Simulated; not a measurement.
System: TeO2 (Pbca, No. 61). Method: r²SCAN (PAW).

Run with plane-wave cutoff 560 eV, 6×6×4 k mesh (along the axes of the cell as run), Fermi–Dirac smearing 0.01 eV, scalar-relativistic PAW data made under PBE.

Shape and atoms are relaxed at each volume.

The direct gap at Γ against volume; x = 100 ln(V/15.927 Å³). One gap is withheld.

```tsv
V (Å³/atom)	x	gap (eV)
15.290	-4.08	?
15.608	-2.02	2.651
15.927	0.00	2.699
16.245	1.98	2.747
16.564	3.92	2.798
```

Question: Fit a straight line to the rows shown, give the volume deformation potential and predict the withheld gap.

Answer: Means of the 4 rows: x̄ = 0.970, ȳ = 2.7237 eV. Σ(x − x̄)(y − ȳ) = 0.4841 and Σ(x − x̄)² = 19.604, so the slope is 0.0247 eV per unit of x, and dE_g/d ln V = 2.5 eV. At x = -4.08: 2.7237 + (0.0247) × (-4.08 − (0.970)) = 2.599 eV. The run gives 2.606 eV, 0.007 eV above the line, as the curve bends the same way over all rows.

Spin–orbit coupling is not included.
